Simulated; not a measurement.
Structure of amorphous Hf18O39B2 (periodic cell):

```yaml
crystal:
  lattice:
    - [9.09926, 0.06298, -0.07496]
    - [0.06298, 9.19475, 0.25364]
    - [-0.07496, 0.25364, 9.24122]
  atoms:
    - { symbol: Hf, position: [0.54862, 0.90771, 0.42808] }
    - { symbol: Hf, position: [0.18692, 0.44445, 0.32185] }
    - { symbol: Hf, position: [0.57426, 0.37484, 0.87104] }
    - { symbol: Hf, position: [0.38429, 0.90910, 0.82753] }
    - { symbol: Hf, position: [0.68775, 0.06606, 0.04636] }
    - { symbol: Hf, position: [0.50235, 0.29543, 0.22904] }
    - { symbol: Hf, position: [0.81033, 0.46094, 0.15712] }
    - { symbol: Hf, position: [0.22755, 0.59195, 0.79390] }
    - { symbol: Hf, position: [0.38831, 0.16903, 0.57749] }
    - { symbol: Hf, position: [0.25435, 0.21001, 0.97712] }
    - { symbol: Hf, position: [0.47971, 0.69222, 0.11635] }
    - { symbol: Hf, position: [0.16965, 0.81664, 0.40021] }
    - { symbol: Hf, position: [0.85466, 0.65902, 0.62973] }
    - { symbol: Hf, position: [0.54083, 0.52515, 0.53757] }
    - { symbol: Hf, position: [0.87206, 0.82520, 0.24370] }
    - { symbol: Hf, position: [0.04393, 0.13024, 0.50504] }
    - { symbol: Hf, position: [0.02953, 0.90778, 0.86953] }
    - { symbol: Hf, position: [0.90624, 0.31877, 0.79278] }
    - { symbol: O, position: [0.19095, 0.60594, 0.45065] }
    - { symbol: O, position: [0.20532, 0.28520, 0.50068] }
    - { symbol: O, position: [0.69186, 0.95319, 0.26512] }
    - { symbol: O, position: [0.39826, 0.69497, 0.91768] }
    - { symbol: O, position: [0.49787, 0.95934, 0.63639] }
    - { symbol: O, position: [0.72887, 0.43442, 0.38871] }
    - { symbol: O, position: [0.04837, 0.27168, 0.94879] }
    - { symbol: O, position: [0.72434, 0.67157, 0.17639] }
    - { symbol: O, position: [0.55529, 0.47955, 0.08538] }
    - { symbol: O, position: [0.86513, 0.27715, 0.56734] }
    - { symbol: O, position: [0.01944, 0.54511, 0.17415] }
    - { symbol: O, position: [0.01778, 0.51269, 0.71799] }
    - { symbol: O, position: [0.34058, 0.13056, 0.78404] }
    - { symbol: O, position: [0.65515, 0.72257, 0.50614] }
    - { symbol: O, position: [0.21998, 0.98486, 0.97294] }
    - { symbol: O, position: [0.98816, 0.98539, 0.36386] }
    - { symbol: O, position: [0.09671, 0.79360, 0.19308] }
    - { symbol: O, position: [0.49161, 0.20195, 0.02347] }
    - { symbol: O, position: [0.42760, 0.44734, 0.36395] }
    - { symbol: O, position: [0.09798, 0.68809, 0.96028] }
    - { symbol: O, position: [0.87907, 0.94747, 0.03660] }
    - { symbol: O, position: [0.39423, 0.61255, 0.65338] }
    - { symbol: O, position: [0.71934, 0.19545, 0.85747] }
    - { symbol: O, position: [0.94399, 0.72875, 0.44138] }
    - { symbol: O, position: [0.23686, 0.00357, 0.49840] }
    - { symbol: O, position: [0.72076, 0.24337, 0.17407] }
    - { symbol: O, position: [0.53985, 0.90307, 0.00546] }
    - { symbol: O, position: [0.27084, 0.59959, 0.15650] }
    - { symbol: O, position: [0.19730, 0.82008, 0.73446] }
    - { symbol: O, position: [0.51066, 0.32972, 0.65388] }
    - { symbol: O, position: [0.40013, 0.80809, 0.31221] }
    - { symbol: O, position: [0.50693, 0.13422, 0.39184] }
    - { symbol: O, position: [0.70783, 0.50085, 0.70061] }
    - { symbol: O, position: [0.27748, 0.27707, 0.18806] }
    - { symbol: O, position: [0.86964, 0.81327, 0.75558] }
    - { symbol: O, position: [0.96212, 0.32700, 0.33913] }
    - { symbol: O, position: [0.79466, 0.43906, 0.94628] }
    - { symbol: O, position: [0.33243, 0.40627, 0.87809] }
    - { symbol: O, position: [0.01055, 0.09085, 0.72261] }
    - { symbol: B, position: [0.12461, 0.65908, 0.11189] }
    - { symbol: B, position: [0.84706, 0.34917, 0.43467] }
```

Methods: PBE, scalar-relativistic without spin-orbit coupling; r2SCAN, scalar-relativistic without spin-orbit coupling; HSE06, scalar-relativistic without spin-orbit coupling. Neutral PBE cell, which sets geometry, pressure and energy: sampling: a 2×2×2 Γ-centred mesh; Fermi-Dirac width 0.02 eV; no spin polarisation. Exact exchange is cut at the faces of this 9 Å cell, which leaves hybrid gaps a finite-size error.

A CHGNet melt-quench gave the starting glass, which DFT then relaxed. O atoms were pushed apart under 1.9 Å during the dynamics, to hinder bonds among them. The hot cell started wider than the set density and was brought back towards it in steps. It is the lowest in DFT energy of 2 quenches. It is a model cell: composition and starting density were chosen by hand, and all elements were melted together. No dispersion term was used. Its density started from a set value of 8.42 and ended at 8.29 g/cm³. The quench (nominally 380 K/ps over its main leg) was far faster than any real one, so the model tends to hold more defects than a real film. One small periodic cell is one sample of the glass; other quenches scatter about these values. Volume and shape were free in the relaxation.

Question: Give the pressure, the energy against reference phases and the spacing of the highest filled and lowest empty levels.

Answer: 
Pressure on a 2×2×2 Γ-centred mesh: 0.05 GPa
Largest force and stress component on that mesh (the relaxation ran on the zone centre alone): 0.08 eV/Å and 0.1 GPa
Energy relative to HfO2 (P2_1/c) + B2O3 (P3_121) (lowest mix at this level among the phases computed, not always the ambient ones): 0.170 eV/atom
Level gap on a 2×2×2 Γ-centred mesh (PBE): 3.70 eV
Level gap at the zone centre (PBE): 3.71 eV
Level gap at the zone centre (r2SCAN): 4.16 eV
Level gap at the zone centre (HSE06): 5.25 eV
Distance between the nearest levels spread over more than a fifth of the atoms or a third of the atoms of their main element (six at least) (PBE, zone centre): 3.90 eV

Question: At PBE and the zone centre, how localised are the states just below and above the Fermi level (participation number: the atoms over which a state spreads)?

Answer: The highest filled state is spread over 5.1 atoms' worth, largest on O19, with weights by element (charge in smoothed Voronoi cells) O 0.93, Hf 0.07, B 0.00. The lowest empty state is spread over 17.1 atoms' worth, largest on Hf12, with weights by element (charge in smoothed Voronoi cells) Hf 0.58, O 0.41, B 0.00.

At PBE the levels at the filled edge of the gap are localised (band-tail or defect states).

Bonds are counted up to Hf-Hf 3.34 Å, Hf-O 2.64 Å, Hf-B 2.60 Å, O-O 1.58 Å, O-B 1.80 Å, B-B 1.97 Å. Two cations that share two anions don't count as bonded, nor two that share one unless they lie closer than Hf-Hf 3.25 Å, Hf-B 2.53 Å, B-B 1.80 Å.

Added carriers, by PBE, scalar-relativistic without spin-orbit coupling on the zone centre alone. Charged cells keep the cell fixed and stand in a uniform background, with no image correction, at a width of 0.01 eV; where the count is odd the moment is locked at 1 μB, unless the neutral cell bore moments. Each starts from the undistorted neutral geometry alone. PBE's self-interaction favours spread-out carriers, so it can miss traps that a hybrid finds.

Question: What happens at PBE when the cell takes an extra electron and the atoms relax?

Answer: Relaxation lowers the charged cell by 0.20 eV. The largest moves are O42 0.15 Å, O43 0.12 Å, Hf16 0.12 Å, Hf12 0.08 Å. The level that holds the added charge spreads over 10.2 atoms' worth, most on Hf12 (weight 0.26): a partly localised carrier. No bond crosses its cut-off with a change of over 0.15 Å (metal-metal contacts aside). Made neutral again at that geometry, the cell lies +0.38 eV from the neutral start.

Question: What happens at PBE when the cell takes a hole and the atoms relax?

Answer: Relaxation lowers the charged cell by 0.41 eV. The largest moves are O40 0.22 Å, O42 0.21 Å, O19 0.18 Å, O34 0.17 Å. The level that was emptied spreads over 3.5 atoms' worth, most on O19 (weight 0.46): a localised (trapped) carrier, which neighbours of that atom can share. No bond crosses its cut-off with a change of over 0.15 Å (metal-metal contacts aside). Made neutral again at that geometry, the cell lies +0.87 eV from the neutral start.
